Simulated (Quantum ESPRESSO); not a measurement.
Quantum ESPRESSO run on a (001) slab of MnO (cut from a parent of space group no. 225; 8 atoms in the cell): self-consistent single point.

Method: PBE-D2, GBRV 1.5 ultrasoft (PBE) pseudopotentials (plane waves; Quantum ESPRESSO).

```
CELL_PARAMETERS angstrom
      3.15211     0.00000     0.00000
      0.00000     3.15211     0.00000
      0.00000     0.00000    20.66000
ATOMIC_POSITIONS crystal
  Mn 0.00000 0.00000 0.44627
  Mn 0.50000 0.50000 0.33882
  Mn 0.00000 0.00000 0.66118
  Mn 0.50000 0.50000 0.55373
  O  0.50000 0.50000 0.44627
  O  0.00000 0.00000 0.33882
  O  0.50000 0.50000 0.66118
  O  0.00000 0.00000 0.55373
```
Moments meant for the start (each program seeds them in its own way; μB, in the order of the atoms Mn Mn Mn Mn O O O O): 4.0 4.0 4.0 4.0 0.0 0.0 0.0 0.0.

Reference input (self-consistent single point, DFT, PBE, plane waves, GBRV 1.5 ultrasoft (PBE) pseudopotentials): ecutwfc = 50 Ry; ecutrho = 400 Ry; occupations = smearing; smearing = methfessel-paxton; degauss = 0.019992 Ry; nspin = 2; mixing_mode = local-TF; potentials = {Mn: mn_pbe_v1.5.uspp.F.UPF, O: o_pbe_v1.2.uspp.F.UPF}; K_POINTS = automatic 7 7 1 0 0 0; conv_thr = 1e-11 Ry; mixing_beta = 0.4. This run's input differs from it in these lines:

```diff
@@ -21,2 +21,3 @@
   starting_magnetization(1) = 0.267,
+  vdw_corr = 'grimme-d2',
 /
```

Log, with long lists cut:

```
     Self-consistent Calculation

     iteration #  1     ecut=    50.00 Ry     beta= 0.40

     negative rho (up, down):  2.039E-03 1.691E-03

     total energy              =    -973.95406062 Ry
     estimated scf accuracy    <       3.55079170 Ry

     total magnetization       =    15.95 Bohr mag/cell
     absolute magnetization    =    15.98 Bohr mag/cell

     iteration #  2     ecut=    50.00 Ry     beta= 0.40

     negative rho (up, down):  1.995E-03 2.008E-03

     total energy              =    -973.81804704 Ry
     estimated scf accuracy    <       0.92123207 Ry

     total magnetization       =    16.01 Bohr mag/cell
   [... lines left out ...]

     iteration # 30     ecut=    50.00 Ry     beta= 0.40

     negative rho (up, down):  3.395E-04 4.910E-04

     Magnetic moment per site  (integrated on atomic sphere of radius R)
     atom   1 (R=0.291)  charge= 12.5786  magn=  3.1331
     atom   2 (R=0.291)  charge= 12.5736  magn=  3.8778
     atom   3 (R=0.291)  charge= 12.5736  magn=  3.8778
     atom   4 (R=0.291)  charge= 12.5786  magn=  3.1331
     atom   5 (R=0.291)  charge=  5.8865  magn=  0.1072
     atom   6 (R=0.291)  charge=  5.8450  magn=  0.0705
     atom   7 (R=0.291)  charge=  5.8450  magn=  0.0705
     atom   8 (R=0.291)  charge=  5.8865  magn=  0.1072
     End of self-consistent calculation

     the Fermi energy is     4.3863 ev

!    total energy              =    -974.12125960 Ry
     estimated scf accuracy    <          1.1E-12 Ry
     smearing contrib. (-TS)   =      -0.00038452 Ry
     internal energy E=F+TS    =    -974.12087508 Ry

     Dispersion Correction     =      -0.12317110 Ry

     total magnetization       =    16.01 Bohr mag/cell
     absolute magnetization    =    16.03 Bohr mag/cell

     convergence has been achieved in  30 iterations

     negative rho (up, down):  3.395E-04 4.910E-04

     Forces acting on atoms (cartesian axes, Ry/au):

     atom    1 type  1   force =     0.00000000    0.00000000    0.00267100
     atom    2 type  1   force =     0.00000000    0.00000000    0.01636387
   [... lines left out ...]
     Total force =     0.052288     Total SCF correction =     0.000002
   [... lines left out ...]

     negative rho (up, down):  3.395E-04 4.910E-04
          total   stress  (Ry/bohr**3)                   (kbar)     P=      -78.73
  -0.00056747   0.00000000   0.00000000          -83.48        0.00        0.00
   0.00000000  -0.00056747   0.00000000            0.00      -83.48        0.00
   0.00000000   0.00000000  -0.00047061            0.00        0.00      -69.23

   JOB DONE.
```

The run converged in 30 iterations. Against the reference run the largest force goes from 0.591 to 0.648 eV/Å and the size of the net moment stays at 2.00 μB/atom.

The starting cell has typed, rounded lattice constants, without a prior relaxation at this level. The slab is cut from that crystal, and its faces are unrelaxed. Its lattice was rescaled in the plane by a random factor within 2.5 % of one. Both runs are ferromagnetic, and their net moment of 16.01 μB for four Mn atoms is below that of high-spin Mn²⁺ (d⁵). MnO is a high-spin antiferromagnet, so the total forces belong to a higher magnetic state, not to the ground state. The D2 term depends only on the atoms' kinds and positions, so its change of the forces doesn't hang on that state.

Cost on one core of a shared machine: roughly 10 min.
